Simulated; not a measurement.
## Response to strain in TiSi2

The reference is TiSi2 in its metastable C49 structure (space group Cmcm, No. 63; a = 3.5461 Å, b = 13.5634 Å, c = 3.5798 Å). Axes: x, y, z lie along a, b, c of the conventional cell.

Strains are applied to the cell and any free atomic positions relax; under biaxial strain the out-of-plane vector relaxes too.

Levels (PAW): PBE (420 eV, no spin-orbit coupling); PBEsol (420 eV, no spin-orbit coupling).

The base cell above is that of PBE; each level relaxes its own structures.

Notes on the quantities. pressure: mean of the normal stresses, compression positive.

```tsv
case	pressure, PBE	pressure, PBEsol
biaxial strain +1.06 %, plane normal [001], relaxed out of plane	-1.7 GPa	-1.8 GPa
uniaxial strain ε_xx = +4.78 %	-5.8 GPa	___
tensor shear ε_yz = −0.83 %	0.05 GPa	___
```

Q: What belongs in the blanks?

A: 
- uniaxial strain ε_xx = +4.78 %, pressure, PBEsol: -6.4 GPa
- tensor shear ε_yz = −0.83 %, pressure, PBEsol: 0.05 GPa

The two levels differ most under the uniaxial strain. They put the cases in the same order.

Without a gap, meshes like the base's 14×14×13 leave anisotropic stresses uncertain by several tenths of a GPa, and small strain energies with them. Stability against distortions was not tested. The final runs are not spin-polarised.
